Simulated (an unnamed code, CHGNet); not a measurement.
For SrZrN2 (R-3m, No. 166, 4 atoms in the primitive cell, a and c given for the hexagonal cell; start mp-9382), the machine-learned potential CHGNet 0.3.0 (trained on PBE and PBE+U data) gives:

- lattice parameter a = 3.406 Å
- lattice parameter c = 17.707 Å

Task: What does PBEsol (plane waves, PAW; the unnamed code) give for the same quantities?

Result: 
- lattice constant a: 3.347 Å (falls by 1.7 %)
- lattice parameter c: 17.611 Å (shrinks by 0.5 %)

Changes are worked out from the printed values.

Unless a cell is named, each level is at its own relaxed cell (CHGNet 0.3.0 14.82, PBEsol 14.23 Å³/atom).

Caveats: the relaxation could not lower the start's symmetry, so the cell can be a saddle point above a distorted one (CHGNet 0.3.0, PBEsol). The unnamed code's density-functional and Hartree–Fock values are scalar-relativistic unless marked +SOC, with PAW data made under PBE.

A start named mp-… is a Materials Project structure, which need not be a measured phase.
